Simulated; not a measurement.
Base system: SiS2 (space group Ibam, No. 72; a = 5.803 Å, b = 9.892 Å, c = 5.546 Å; made of chains). Axes: x, y, z lie along a, b, c of the conventional cell.

All numbers come from r2SCAN (PAW, no SOC).

Base values:

The smallest direct gap is 3.61 eV. The pressure is 0.0 kbar and the width of the top valence band is 0.83 eV. The band gap is 3.31 eV.

One thing is altered: uniaxial strain ε_zz = −1.13 %, all other strain components held at zero, atoms relaxed at fixed cell.

Problem. How does this affect the smallest direct gap?

Solution. The smallest direct gap shrinks by 0.014 eV (3.61 eV → 3.59 eV).

Problem. How does this affect the pressure?

Solution. The pressure (mean of the normal stresses, compression positive) goes from zero to 4.9 kbar.

Problem. How does this affect the width of the top valence band?

Solution. The width of the top valence band goes up by 0.03 eV (0.83 eV → 0.86 eV).

Problem. How does this affect the band gap?

Solution. The band gap decreases by 0.022 eV to 3.28 eV.

Whether these cells are dynamically stable was not tested. No dispersion term is included, though the crystal is made of layers, chains or molecules, so its spacings can come out too wide.
